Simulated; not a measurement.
The parent structure is PtAs₂ (space group Pa-3, No. 205).

```yaml
crystal:
  lattice:
    - [5.98046, 0.00000, 0.00000]
    - [0.00000, 5.98046, 0.00000]
    - [0.00000, 0.00000, 5.98046]
  atoms:
    - { symbol: As, position: [0.38301, 0.38301, 0.38301] }
    - { symbol: As, position: [0.61699, 0.61699, 0.61699] }
    - { symbol: As, position: [0.11699, 0.61699, 0.88301] }
    - { symbol: As, position: [0.88301, 0.38301, 0.11699] }
    - { symbol: As, position: [0.88301, 0.11699, 0.61699] }
    - { symbol: As, position: [0.11699, 0.88301, 0.38301] }
    - { symbol: As, position: [0.61699, 0.88301, 0.11699] }
    - { symbol: As, position: [0.38301, 0.11699, 0.88301] }
    - { symbol: Pt, position: [0.00000, 0.00000, 0.00000] }
    - { symbol: Pt, position: [0.50000, 0.00000, 0.50000] }
    - { symbol: Pt, position: [0.50000, 0.50000, 0.00000] }
    - { symbol: Pt, position: [0.00000, 0.50000, 0.50000] }
```

Cartesian axes are those of the cell as printed.

Calculations: PBEsol (PAW, without spin-orbit coupling).

For the base:

```
Quantity   Result
--------  -------
Band gap  0.27 eV
```

Modification: the cell is compressed by 5.27 % along y with no lateral relaxation, atoms relaxed at fixed cell.

**Question.** Estimate the effect on the band gap.

**Answer.** The band gap increases by 0.048 eV, from 0.27 eV to 0.31 eV.

**Question.** What happens to the energy relative to the base?

**Answer.** The energy grows by 56 meV/atom.

**Question.** What does the calculation give for the stress after the change?

**Answer.** The stress (xx, yy, zz, yz, xz, xy; compression positive) is (4.85, 20.06, 4.72, 0.00, 0.00, 0.00) GPa.

With Pt present, leaving out spin-orbit coupling can change the band edges. The cells carry an imposed strain or load. Stability against distortions was not tested. The zero or small gap of PtAs2 can change with the level of theory.
